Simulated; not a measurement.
Rock-salt ZnO (high-pressure phase), treated with HSE06-D3(BJ) (PAW).

Settings: plane-wave cutoff 460 eV, 10×10×10 k mesh, Fermi–Dirac smearing 0.01 eV, scalar-relativistic PAW data made under PBE.

The volume scan:

| V (Å³/atom) | E − E_lowest (meV/atom) |
|---|---|
| 9.005 | 17.64 |
| 9.242 | 4.52 |
| 9.479 | 0.00 |
| 9.741 | 3.67 |
| 9.953 | 12.53 |

### Question
Estimate the bulk modulus and its pressure derivative from these points.

### Answer
V0 = 9.499 Å³/atom, B0 = 201 GPa, B′ = 4.3 (fit to the energies at full precision).

Note: the relaxation could not lower the start's symmetry, so the cell can be a saddle point above a distorted one.

Static lattice: no zero-point or thermal effects.
